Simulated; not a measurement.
A structure of Ga2O3-ML on Ga2O3-ML (Ga2O3-ML a predicted or substrate-bound sheet, here free) off equilibrium:

```
CELL_PARAMETERS angstrom
      3.06513     0.00000     0.00000
     -1.53257     2.65448     0.00000
      0.00000     0.00000    30.75200
ATOMIC_POSITIONS crystal
  O  0.33333 0.66667 0.29266
  Ga 0.66667 0.33333 0.31695
  O  0.66667 0.33333 0.37625
  Ga 0.00000 0.00000 0.41763
  O  0.33333 0.66667 0.44960
  O  0.33333 0.66667 0.55041
  Ga 0.66667 0.33333 0.57469
  O  0.66667 0.33333 0.63399
  Ga 0.00000 0.00000 0.67538
  O  0.33333 0.66667 0.70735
```

Computed with PBE+D3(BJ) (plane waves to 420 eV, PAW). Scalar-relativistic, without spin–orbit coupling. Its k-point mesh 12×12×1, Fermi–Dirac width 0.01 eV. A dipole correction is on.

Problem. What forces act on the atoms (eV/Å, in the order given)?

Solution. 
```json
[
 {"atom": "O1", "Fx": "0.000", "Fy": "0.000", "Fz": "0.668"},
 {"atom": "Ga2", "Fx": "0.000", "Fy": "0.000", "Fz": "-0.440"},
 {"atom": "O3", "Fx": "0.000", "Fy": "0.000", "Fz": "0.071"},
 {"atom": "Ga4", "Fx": "0.000", "Fy": "0.000", "Fz": "2.367"},
 {"atom": "O5", "Fx": "0.000", "Fy": "0.000", "Fz": "-2.640"},
 {"atom": "O6", "Fx": "0.000", "Fy": "0.000", "Fz": "0.997"},
 {"atom": "Ga7", "Fx": "0.000", "Fy": "0.000", "Fz": "-0.818"},
 {"atom": "O8", "Fx": "0.000", "Fy": "0.000", "Fz": "0.122"},
 {"atom": "Ga9", "Fx": "0.000", "Fy": "0.000", "Fz": "2.300"},
 {"atom": "O10", "Fx": "0.000", "Fy": "0.000", "Fz": "-2.627"}
]
```
